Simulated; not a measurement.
Start from Ge₂Sb₂Te₅ in the Petrov stacking (space group P-3m1, No. 164), with the Ge layers nearest the van der Waals gap. The Kooi–De Hosson stacking, with Sb there instead, is another structure and can have another band gap.

```yaml
crystal:
  lattice:
    - [4.21408, 0.00000, 0.00000]
    - [-2.10704, 3.64950, 0.00000]
    - [0.00000, 0.00000, 17.69033]
  atoms:
    - { symbol: Te, position: [0.00000, 0.00000, 0.00000] }
    - { symbol: Sb, position: [0.66667, 0.33333, 0.11389] }
    - { symbol: Sb, position: [0.33333, 0.66667, 0.88611] }
    - { symbol: Te, position: [0.33333, 0.66667, 0.21242] }
    - { symbol: Te, position: [0.66667, 0.33333, 0.78758] }
    - { symbol: Ge, position: [0.00000, 0.00000, 0.33462] }
    - { symbol: Ge, position: [0.00000, 0.00000, 0.66538] }
    - { symbol: Te, position: [0.66667, 0.33333, 0.41386] }
    - { symbol: Te, position: [0.33333, 0.66667, 0.58614] }
```

Cartesian axes are those of the cell as printed.

Calculations: r2SCAN+rVV10 (plane waves to 500 eV, PAW, without spin-orbit coupling), earlier PAW set.

For the base:

```
Quantity                        Result
-----------------------------  -------
Pressure                       0.0 GPa
Shortest interatomic distance  2.808 Å
Band gap                          zero
```

Perturbation: biaxial strain −0.76 %, plane normal [001], relaxed out of plane (Cartesian); in-plane vectors clamped, the third vector and the atoms free.

### Question
Estimate the effect on the pressure.

### Answer
The pressure (mean of the normal stresses, compression positive) goes from zero to 0.4 GPa.

### Question
Estimate the effect on the shortest interatomic distance.

### Answer
The shortest interatomic distance drops by 0.010 Å, from 2.808 Å to 2.798 Å.

### Question
Predict the new band gap.

### Answer
The band gap stays zero.

Spin-orbit coupling, missing from the scalar runs, can matter with Sb and Te. No phonon test of stability was made. The final runs are not spin-polarised. A zero or small gap of Ge2Sb2Te5 can be the functional's error rather than a property of the material.

The program is a quantum-chemistry and plane-wave code.
